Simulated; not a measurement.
How the band gap of cubic perovskite RbZnF3 moves with the method

No measured gap is given here.

| level (code) | value (eV) | cell (Å³/atom) |
|---|---|---|
| LDA+SOC | 3.60 (indirect) | 14.01 |
| RPBE | ___ | 14.01 |
| PBE-D3(BJ) | 3.77 | 14.35 |
| r²SCAN+SOC | 4.62 (indirect) | 14.01 |
| B3LYP (VWN-RPA form) | 6.47 | 14.01 |
| Hartree–Fock | ___ | 14.01 |

**Question.** Fill in the missing entries.

**Answer.** 
- RPBE, value (eV): 4.03
- Hartree–Fock, value (eV): 17.19

Computed values are for a static lattice. Spin–orbit coupling is included only where a level's name says +SOC; with heavier elements it mostly lowers gaps and can invert bands.  PBE-D3(BJ): the gap is read on the k mesh or supercell of the run alone and can be too large. Values are at the measured cell; PBE-D3(BJ) at the level's own equilibrium cell. Cutoffs and k meshes differ between the levels. The program's density-functional and Hartree–Fock values are scalar-relativistic unless marked +SOC, with PAW data made under PBE.
